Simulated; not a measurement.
**Si: response to strain**

The reference is Si in the diamond structure (space group Fd-3m, No. 227; a = 5.4703 Å). Axes: x, y, z lie along the cube axes.

Strains are applied to the cell and any free atomic positions relax; under biaxial strain the out-of-plane vector relaxes too.

Calculations: DFT with PBE, PAW potentials and a 420 eV plane-wave cutoff, no spin-orbit coupling.

```json
[
 {"biaxial strain, plane normal [001], relaxed out of plane (%)": "0", "out-of-plane strain (%)": "0.00"},
 {"biaxial strain, plane normal [001], relaxed out of plane (%)": "0.5", "out-of-plane strain (%)": "-0.37"},
 {"biaxial strain, plane normal [001], relaxed out of plane (%)": "1", "out-of-plane strain (%)": "?"},
 {"biaxial strain, plane normal [001], relaxed out of plane (%)": "1.5", "out-of-plane strain (%)": "-1.12"},
 {"biaxial strain, plane normal [001], relaxed out of plane (%)": "2", "out-of-plane strain (%)": "-1.50"},
 {"biaxial strain, plane normal [001], relaxed out of plane (%)": "2.5", "out-of-plane strain (%)": "-1.87"},
 {"biaxial strain, plane normal [001], relaxed out of plane (%)": "3", "out-of-plane strain (%)": "-2.26"}
]
```

Q: Fit ε⊥ = −νε + γε² (strains in %) to the rows shown and predict the withheld row.

A: Least squares on the printed values gives ν = 0.74 (the biaxial Poisson response) and γ = -0.004 (largest residual 0.01 %); this predicts -0.74 %, and the run gives -0.75 %, in agreement.

Whether these cells are dynamically stable was not tested.
